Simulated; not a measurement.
Consider MgS in the rock salt structure (space group Fm-3m, No. 225).

```
MgS
1.0
    0.00000     2.61484     2.61484
    2.61484     0.00000     2.61484
    2.61484     2.61484     0.00000
Mg S
1 1
Direct
  0.00000   0.00000   0.00000
  0.50000   0.50000   0.50000
```

Cartesian axes are those of the cell as printed.

All numbers come from PBE/PAW, spin-orbit coupling left out.

Strains are applied to the cell and any free atomic positions relax; under biaxial strain the out-of-plane vector relaxes too.

One change was made to it. Results:

| quantity | base | after |
|---|---|---|
| shortest interatomic distance | 2.615 Å | 2.600 Å |
| valence-band top at Γ (three highest levels, from the VBM) | 0.00, 0.00, 0.00 eV | 0.00, 0.00, -0.07 eV |

Name the change that was made.
(A) biaxial strain +2.50 %, plane normal [001], relaxed out of plane
(B) biaxial strain +3.00 %, plane normal [001], relaxed out of plane
(C) biaxial strain +1.00 %, plane normal [001], relaxed out of plane
(D) biaxial strain −1.50 %, plane normal [001], relaxed out of plane

C, biaxial strain +1.00 %, plane normal [001], relaxed out of plane. For comparison, the valence-band top at Γ in the other runs: biaxial strain +3.00 %, plane normal [001], relaxed out of plane gives 0.00, 0.00, -0.22 eV; biaxial strain +2.50 %, plane normal [001], relaxed out of plane gives 0.00, 0.00, -0.18 eV; biaxial strain −1.50 %, plane normal [001], relaxed out of plane gives 0.00, -0.10, -0.10 eV.

The levels and masses belong to the bands next to the band gap. No phonon test of stability was made.
